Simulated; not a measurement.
**PBE against r2SCAN: Pt, uniaxial stress, 1 GPa tension along z**

The parent structure is Pt in the fcc (Cu type) structure (space group Fm-3m, No. 225; a = 3.9719 Å; relaxed with 0.1 eV smearing). Axes: x, y, z lie along the cube axes.

(Cell as relaxed with PBE.)

Levels (PAW, earlier PAW set): PBE (420 eV, no spin-orbit coupling); r2SCAN (500 eV, no SOC).

Each level relaxes its own structure.

| base | PBE | r2SCAN |
|---|---|---|
| volume per atom | 15.66 Å³ | 15.31 Å³ |
| lattice parameter a | 3.972 Å | 3.942 Å |
| band gap | zero | zero |

The change: uniaxial stress, 1 GPa tension along z; all other stress components relax to zero.

```json
[
 {"quantity": "strain response (xx, yy, zz)", "PBE": "(−0.31, −0.31, +0.76) %", "r2SCAN": "(−0.30, −0.30, +0.73) %"},
 {"quantity": "shortest interatomic distance", "PBE": "2.800 Å", "r2SCAN": "2.779 Å"},
 {"quantity": "band gap", "PBE": "zero", "r2SCAN": "zero"},
 {"quantity": "energy relative to the base (free energy F)", "PBE": "+0.4 meV/atom", "r2SCAN": "+0.3 meV/atom"}
]
```

PBE's shortest interatomic distance lies 0.021 Å above r2SCAN's (0.8 %); the two agree on the band gap. Neither level is exact; r2SCAN is the comparison here, not a measurement.

Beyond what the load breaks, stability against distortions was not tested. The final runs are not spin-polarised.
